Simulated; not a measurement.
A self-consistent single point of Ge2W (I4mm, 3 atoms in the cell) with the unnamed code.

Method of the run: PBEsol, default PAW files made with PBE (plane waves; the unnamed code).

```
Ge2W
1.0
   -1.67060     1.67060     4.10924
    1.67060    -1.67060     4.10924
    1.67060     1.67060    -4.10924
Ge W
2 1
Direct
  0.34367   0.34367   0.00000
  0.66241   0.66241   0.00000
  0.00000   0.00000   0.00000
```

Reference input (self-consistent single point, DFT, PBEsol, plane waves, default PAW files made with PBE): basis.ecutwfc = 420 eV; kpoints.mp_grid.grid = 14 14 14; hamiltonian.xc = pbesol; hamiltonian.pseudopotentials = {kind: paw} (the program's default PAW files); scf.occupations.method = gaussian; scf.occupations.width = 0.1 eV. This run's input differs from it in these lines:

Unnamed-code input:
```diff
@@ -12,3 +12,3 @@
 kpoints:
-  mp_grid: { grid: [14, 14, 14] }
+  mp_grid: { grid: [13, 13, 13] }
 hamiltonian:
@@ -17,3 +17,3 @@
 scf:
-  occupations: { method: gaussian, width: 0.1 }
+  occupations: { method: tetrahedron }
 output:
```

The program printed (abridged):

```
SCF iter   1: F=—  HF=-18763.619882 eV  |F-HF|=—  |Δ(HF+E_count)|=         —  Δρ=3.87e-3  dr2=6.10e-3  ethr=1.77e-3  ⟨swp⟩=6.1  Hψ=20638  notcnv=0
all-band conjugate gradients solve this SCF's bands
preconditioner: auto → Kerker (q_TF=auto, 2.688 Å⁻¹)
SCF iter   2: F=—  HF=-18763.619605 eV  |F-HF|=—  |Δ(HF+E_count)|=   2.78e-4  Δρ=2.07e-3  dr2=1.19e-3  ethr=1.45e-5  ⟨swp⟩=2.0  Hψ=10816  notcnv=0  defer=161
SCF iter   3: F=—  HF=-18763.619615 eV  |F-HF|=—  |Δ(HF+E_count)|=   1.07e-5  Δρ=1.01e-3  dr2=3.51e-4  ethr=2.83e-6  ⟨swp⟩=2.0  Hψ=5709  notcnv=0  defer=161
   [... lines left out ...]
SCF iter   5: F=—  HF=-18763.619604 eV  |F-HF|=—  |Δ(HF+E_count)|=   1.78e-5  Δρ=5.19e-5  dr2=7.14e-7  ethr=2.19e-8  ⟨swp⟩=3.0  Hψ=9470  notcnv=0  defer=161
SCF iter   6: F=-18763.619604 eV  HF=-18763.619604 eV  |F-HF|=3.64e-11  |Δ(HF+E_count)|=   6.12e-7  Δρ=7.28e-6  dr2=1.42e-8  ethr=2.38e-10  ⟨swp⟩=5.8  Hψ=19711  notcnv=0
the band table was not solved further: it holds the bands as the self-consistency loop left them (on a frozen-density pass, as that pass's own solve left …
SCF 1 converged in 6 iterations: F = -18763.619604 eV  dr2 = 1.42e-8
Stability not checked (fill_not_monotonic)
Free energy (F): -18763.619604 eV
Internal energy: -18763.619603 eV  (E = F + TS)
E sigma→0 (E₀):  -18763.619604 eV
Entropy (-TS):   -0.000000 eV (-0.000 meV/atom)
Fermi energy:    17.323036 eV
--- Forces (eV/Å), atoms counted from 1 ---
  atom   1  Ge    -0.00000000    -0.00000000    -0.56759191
  atom   2  Ge    -0.00000000     0.00000000     0.35026971
  atom   3  W      0.00000000    -0.00000000     0.21731870
--- Stress (GPa, compression-positive) ---
       -4.747228      -0.000000       0.000000
       -0.000000      -4.747228       0.000000
        0.000000       0.000000      -2.337522
  P = ⅓ Tr σ = -3.9440 GPa (-39.440 kbar)
  The stress holds the Pulay correction. Without it, at fixed plane waves, as pw.x and ABINIT print it: P = -3.9883 GPa
```

The run converged in 6 iterations. Against the reference run the free energy stays essentially unchanged (within 1 meV/atom), the pressure stays near -3.94 GPa while the zz stress (positive for compression) goes from -1.89 to -2.34 GPa and the largest force goes from 0.588 to 0.568 eV/Å. These shifts may be numerical: with tetrahedron occupations, the printed forces and stress of a metal such as this one need not agree with the slope of its energy, and the k-mesh changed too. A smearing scheme is the safer choice for forces and stress.

The starting cell comes from a database of computed structures (which also holds hypothetical and non-ambient phases and stackings), without a prior relaxation at this level. Its lattice was rescaled by up to half a per cent. One atom was moved a little off its site on purpose. Spin polarisation is off. With a pressure of about -4 GPa the cell is away from its equilibrium volume at this level. The unnamed code's pressure includes its estimate of the finite-basis (Pulay) stress.
